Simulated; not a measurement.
Amorphous cells of N, Si: the gap between the highest filled and lowest empty level at the zone centre, by PBE and by a single point of r2SCAN on the same geometry (PBE, scalar-relativistic without spin-orbit coupling (plane waves to 420 eV, PAW); r2SCAN at 500 eV). The networks come from melt-quench runs on the CHGNet potential at compositions and starting densities chosen by hand, with anions pushed apart in the CHGNet dynamics, and DFT then relaxed them. The cells are small and were quenched far faster than real films, so single cells scatter. Defect or tail levels can set these gaps. The rows are the first to finish with both values and no moments.

| cell | PBE gap x (eV) | r2SCAN gap y (eV) |
|---|---|---|
| A (Si51N54, 2.83 g/cm3) | 0.96 | 1.11 |
| B (Si33N40, 2.94 g/cm3) | 1.01 | 1.25 |
| C (Si33N40, 2.94 g/cm3) | 1.88 | withheld |
| D (Si45N60, 2.94 g/cm3) | 1.89 | 2.27 |
| E (Si30N40, 3.07 g/cm3) | 2.18 | 2.60 |
| F (Si30N40, 3.07 g/cm3) | 2.23 | 2.68 |
| G (Si30N40, 2.76 g/cm3) | 2.29 | 2.72 |
| H (Si30N40, 2.88 g/cm3) | 2.38 | 2.83 |

### Question
Fit a straight line through the 7 full rows and predict the withheld value for C (Si33N40, 2.94 g/cm3).

### Answer
Means: x = 1.849, y = 2.209. Slope = Σ(Δx Δy) / Σ(Δx²) = 2.648 / 2.227 = 1.19; the r.m.s. residual is 0.024. Prediction: 2.209 + 1.19 × (1.88 − 1.849) = 2.25. The run gave 2.18, 0.07 below the line.
